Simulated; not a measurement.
**A worked fit of the energy against the mesh, with one run withheld: CdTe (R3m, 2 atoms in the cell)**

```
CdTe
1.0
    0.00000     3.24972     3.24972
    3.24972     0.00000     3.24972
    3.24972     3.24972     0.00000
Cd Te
1 1
Cartesian
  0.02887   0.02887   0.02887
  1.62486   1.62486   1.62486
```

Level of theory: PBE (plane waves, PAW).

Base settings: basis.ecutwfc = 420 eV; kpoints.mp_grid.grid = 7 7 7; hamiltonian.xc = pbe; hamiltonian.pseudopotentials = {kind: paw} (the program's default PAW files); scf.occupations.method = fermi_dirac; scf.occupations.width = 0.05 eV.

The last step of the ladder, which sets the zero, is kpoints.mp_grid.grid = 19 19 19.

The starting cell has typed, rounded lattice constants, without a prior relaxation at this level. Its lattice was rescaled by up to half a per cent. One atom was moved a little off its site on purpose.

The meshes are centred on Γ.

In a gapped crystal the sum over the mesh converges exponentially with the size of the supercell that the mesh stands for: ln(ΔF) = a + b·N.

```
kpoints.mp_grid.grid  divisions along the first axis  F less the last step's (meV/atom)  ln of it
--------------------  ------------------------------  ---------------------------------  --------
4 4 4                                              4                              31.01     3.434
5 5 5                                              5                                  ?         ?
6 6 6                                              6                               3.12     1.138
7 7 7                                              7                               1.18     0.166
8 8 8                                              8                               0.48    -0.734
```

Fit the line to the 4 rows given and predict the withheld one.

Means: x̄ = 6.2500, ȳ = 1.0010. Σ(x − x̄)(y − ȳ) = -9.171 and Σ(x − x̄)² = 8.750, so b = -1.048 and a = ȳ − b·x̄ = 7.5510; each further division cuts the miss by a factor of 2.9. The largest residual of the fitted rows is 0.12. At x = 5 the line gives 2.311, that is 10.1 meV/atom. The run gave 9.19 meV/atom, a miss of 0.91 meV/atom (10 %). The table is a window of a longer ladder. The rows were chosen because the form fits them, the withheld one included, so this shows the method and is no test of the form.

Left out of this page: 9 runs of the series outside the window shown, repeating another row's setting, or not comparable.

Keys are those of the program.
